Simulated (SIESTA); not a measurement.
SIESTA run on Cl (Cm, 4 atoms in the cell): self-consistent single point.

Computed with GGA PBEsol, numerical atomic orbitals TZDP, PseudoDojo PBEsol standard norm-conserving potentials (rewritten from UPF to PSML) (SIESTA).

```yaml
crystal:
  lattice:
    - [2.24672, -3.12936, 0.00000]
    - [2.24672, 3.12936, 0.00000]
    - [0.00000, 0.00000, 8.28478]
  atoms:
    - { symbol: Cl, position: [0.87700, 0.87700, 0.90304] }
    - { symbol: Cl, position: [0.62300, 0.62300, 0.39700] }
    - { symbol: Cl, position: [0.37700, 0.37700, 0.60300] }
    - { symbol: Cl, position: [0.12300, 0.12300, 0.10300] }
```

Reference input (self-consistent single point, DFT, GGA PBEsol, numerical atomic orbitals DZP, PseudoDojo PBEsol standard norm-conserving potentials (rewritten from UPF to PSML)): XC.functional = GGA; XC.authors = PBEsol; potentials = PseudoDojo PBEsol standard; PAO.BasisSize = DZP; PAO.EnergyShift = 0.01 Ry; MeshCutoff = 400 Ry; kgrid.MonkhorstPack = 3 3 1; OccupationFunction = FD; ElectronicTemperature = 116.05 K; MaxSCFIterations = 150; SCF.Mixer.Method = Pulay; SCF.Mixer.Weight = 0.2. This run's input differs from it in these lines:

```diff
@@ -25,3 +25,3 @@
 XC.authors                   PBEsol
-PAO.BasisSize                DZP
+PAO.BasisSize                TZDP
 PAO.EnergyShift              0.01 Ry
```

Output (repeated stretches shortened):

```
reinit: Reading from file input.fdf

reinit: System Name: Cl
reinit: System Label: Cl

Stopping Program from Node:    0
Stopping Program from Node:    0
```

The program stopped before any SCF iteration, while it built the basis. TZDP asks for a second polarization orbital for the 3p state, and SIESTA refused it with "Split-norm parameter is too small, (degenerate 2nd zeta): 0.150000". DZP has only one polarization orbital there, and its run converged.

The starting cell has typed, rounded lattice constants, without a prior relaxation at this level. Its lattice was rescaled by up to half a per cent. One atom was moved a little off its site on purpose.
